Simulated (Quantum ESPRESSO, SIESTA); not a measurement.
A Quantum ESPRESSO input for a self-consistent single point of AlCo (P1, 2 atoms in the cell) (DFT, PBE, plane waves, PseudoDojo standard norm-conserving (PBE) pseudopotentials):

```fortran
&control
    calculation = 'scf'
    outdir = './tmp/'
    pseudo_dir = './'
    verbosity = 'high'
    tprnfor = .true.
    tstress = .true.
/
&system
    ibrav = 0
    nat = 2
    ntyp = 2
    ecutwfc = 100
    occupations = 'smearing'
    smearing = 'gauss'
    degauss = 0.019992
/
&electrons
    conv_thr = 1.0d-10
/
ATOMIC_SPECIES
Al    26.9815  Al.upf
Co    58.9332  Co.upf
ATOMIC_POSITIONS angstrom
Al   -0.0127207413   -0.0069850874   -0.0139506086
Co    1.4102972413    1.4045615873    1.4115271086
K_POINTS automatic
9 9 9  0 0 0
CELL_PARAMETERS angstrom
   2.7951530000     0.0000000000     0.0000000000
   0.0000000000     2.7951530000     0.0000000000
   0.0000000000     0.0000000000     2.7951530000
```

Task: Write the same calculation as an input for SIESTA.

Result: This is the input that was run; spellings and numerical settings could be chosen otherwise.

```
# files in the folder: Al.psml Co.psml (PseudoDojo PBE standard)
SystemName  AlCo
SystemLabel alco

NumberOfAtoms                2
NumberOfSpecies              2
%block ChemicalSpeciesLabel
  1 13 Al
  2 27 Co
%endblock ChemicalSpeciesLabel
LatticeConstant              2.795153 Ang
%block LatticeVectors
     1.000000000    0.000000000    0.000000000
     0.000000000    1.000000000    0.000000000
     0.000000000    0.000000000    1.000000000
%endblock LatticeVectors
AtomicCoordinatesFormat      Fractional
%block AtomicCoordinatesAndAtomicSpecies
    -0.004551000   -0.002499000   -0.004991000  1
     0.504551000    0.502499000    0.504991000  2
%endblock AtomicCoordinatesAndAtomicSpecies

XC.functional                GGA
XC.authors                   PBE
PAO.BasisSize                DZP
PAO.EnergyShift              0.01 Ry
MeshCutoff                   350 Ry
%block kgrid.MonkhorstPack
    9   0   0  0.0
    0   9   0  0.0
    0   0   9  0.0
%endblock kgrid.MonkhorstPack
OccupationFunction           MP
OccupationMPOrder            0
ElectronicTemperature        3156.43 K

MaxSCFIterations             150
SCF.Mixer.Method             Broyden
SCF.Mixer.Weight             0.2
SCF.Mixer.History            8
SCF.DM.Tolerance             1.0E-05
Diag.ParallelOverK           true
WriteForces                  true
```

Basis settings and potentials, where a program has them, do not carry over. This input uses DFT, GGA PBE, numerical atomic orbitals DZP, PseudoDojo PBE standard norm-conserving potentials (rewritten from UPF to PSML).

The starting cell comes from a database of computed structures (which also holds hypothetical and non-ambient phases and stackings), without a prior relaxation at this level. Its lattice was rescaled by a random factor within 2.5 % of one. For this run, on top of that: atoms moved at random.
